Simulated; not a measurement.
The reference is RbCl in the rock salt structure (space group Fm-3m, No. 225).

```xyz
2
Lattice="0.0000 3.3069 3.3069 3.3069 0.0000 3.3069 3.3069 3.3069 0.0000" Properties=species:S:1:pos:R:3 pbc="T T T"
Cl     0.0000     0.0000     0.0000
Rb     3.3069     3.3069     3.3069
```

Cartesian axes are those of the cell as printed.

Method: plane-wave PAW DFT at the r2SCAN level (unnamed code 500 eV), no spin-orbit coupling.

Now apply this change: an isotropic linear strain of −0.84 %, atoms relaxed at fixed cell.

Task: Predict the stress tensor and what it implies for the stiffness.

Result: Stress of the strained cell less that of the base (GPa, compression positive):
```
   0.45    0.00    0.00
   0.00    0.45    0.00
   0.00    0.00    0.45
```

Then B = −ΔP/(ΔV/V₀) with ΔV/V₀ = -0.0250 gives secant stiffness values (nonlinear terms included at this strain): B ≈ 18 GPa.

No phonon test of stability was made.
